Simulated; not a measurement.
**PbI2, response to strain**

Consider PbI₂ in the CdI2 type structure (space group P-3m1, No. 164; layered).

```
PbI2
1.0
    4.43893     0.00000     0.00000
   -2.21947     3.84423     0.00000
    0.00000     0.00000     6.74134
Pb I
1 2
Direct
  0.00000   0.00000   0.00000
  0.33333   0.66667   0.28024
  0.66667   0.33333   0.71976
```

Cartesian axes are those of the cell as printed.

Strains are applied to the cell and any free atomic positions relax; under biaxial strain the out-of-plane vector relaxes too; under stress the whole cell relaxes.

The values are results of PBEsol-D3(BJ) (PAW; 420 eV plane waves; scalar-relativistic without spin-orbit coupling), not measurements.

Notes on the quantities. pressure: mean of the normal stresses, compression positive.

| case | width of the top valence band | shortest interatomic distance | pressure |
|---|---|---|---|
| base | 1.30 eV | 3.184 Å | 0.0 kbar |
| biaxial strain −0.56 %, plane normal [001], relaxed out of plane | (withheld) | (withheld) | (withheld) |
| biaxial strain +1.84 %, plane normal [001], relaxed out of plane | 1.13 eV | 3.194 Å | -3.3 kbar |
| isotropic strain −5.67 % | 2.64 eV | 3.081 Å | 61.3 kbar |
| uniaxial strain ε_zz = +4.71 % | 1.18 eV | 3.200 Å | -6.5 kbar |
| uniaxial stress, 1 GPa compression along z | 1.25 eV | 3.180 Å | – |

Question: Some entries are withheld; estimate them.

Answer: 
- biaxial strain −0.56 %, plane normal [001], relaxed out of plane, width of the top valence band: 1.36 eV
- biaxial strain −0.56 %, plane normal [001], relaxed out of plane, shortest interatomic distance: 3.181 Å
- biaxial strain −0.56 %, plane normal [001], relaxed out of plane, pressure: 1.1 kbar

Spin-orbit coupling, missing from the scalar runs, can matter with I and Pb. The levels and masses belong to the bands next to the band gap. Stability under load was not tested beyond the relaxation.
